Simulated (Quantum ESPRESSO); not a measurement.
**Refining one setting for V₃S (I-42m, 16 atoms in the cell)**

```
V3S
1.0
    4.73500    -4.73500     2.29450
    4.73500     4.73500     2.29450
   -4.73500    -4.73500     2.29450
V S
12 4
Direct
  0.81360   0.84320   0.84320
  0.00000   0.34320   0.15680
  0.18640   0.65680   0.65680
  0.00000   0.15680   0.34320
  0.60000   0.45000   0.45000
  0.00000   0.95000   0.55000
  0.40000   0.05000   0.05000
  0.00000   0.55000   0.95000
  0.64500   0.35500   0.00000
  0.35500   0.00000   0.64500
  0.35500   0.64500   0.00000
  0.64500   0.00000   0.35500
  0.71490   0.78510   0.50000
  0.28510   0.50000   0.21490
  0.28510   0.21490   0.50000
  0.71490   0.50000   0.78510
```
Moments meant for the start (each program seeds them in its own way; μB, in the order of the atoms V V V V V V V V V V V V S S S S): 2.0 2.0 2.0 2.0 2.0 2.0 2.0 2.0 2.0 2.0 2.0 2.0 0.0 0.0 0.0 0.0.

Method of the run: LDA (PZ), GBRV 1.5 ultrasoft (LDA) pseudopotentials (plane waves; Quantum ESPRESSO).

The starting cell comes from a database of published, mostly measured structures (it also holds non-ambient and calculated ones), without a prior relaxation at this level. The starting moments vanished: the run ended non-magnetic, which need not be the lowest state. In the base run, with a pressure of about -15 GPa the cell is away from its equilibrium volume at this level. Without a gap this mesh is coarse (it stands for a supercell whose shortest vector is 14 Å).

Held fixed: ecutwfc = 50 Ry; occupations = smearing; smearing = marzari-vanderbilt; degauss = 0.0073499 Ry; nspin = 2; potentials = {V: v_lda_v1.4.uspp.F.UPF, S: s_lda_v1.4.uspp.F.UPF}; K_POINTS = automatic 3 3 3 0 0 0; conv_thr = 1e-09 Ry; mixing_beta = 0.3.

ΔF is the free energy per atom less that of the last row (400 Ry).

```json
[
 {"ecutrho": "100 Ry", "ΔF (meV/atom)": "-4.3", "pressure (GPa)": "-14.61", "largest force (eV/Å)": "0.873"},
 {"ecutrho": "150 Ry", "ΔF (meV/atom)": "-0.04", "pressure (GPa)": "-15.00", "largest force (eV/Å)": "0.881"},
 {"ecutrho": "200 Ry", "ΔF (meV/atom)": "-0.01", "pressure (GPa)": "-15.00", "largest force (eV/Å)": "0.881"},
 {"ecutrho": "250 Ry", "ΔF (meV/atom)": "0.02", "pressure (GPa)": "-15.00", "largest force (eV/Å)": "0.881"},
 {"ecutrho": "400 Ry", "ΔF (meV/atom)": "0.00", "pressure (GPa)": "-15.00", "largest force (eV/Å)": "0.881"}
]
```

Energy within 1 meV/atom of the last row: from ecutrho = 150 Ry on; the one before it is off by 4.3 meV/atom.

Pressure within 0.1 GPa of the last row: from ecutrho = 150 Ry on; the one before it is off by 0.39 GPa. The value it settles on is -15.00 GPa at this level of theory and with the other settings as held.
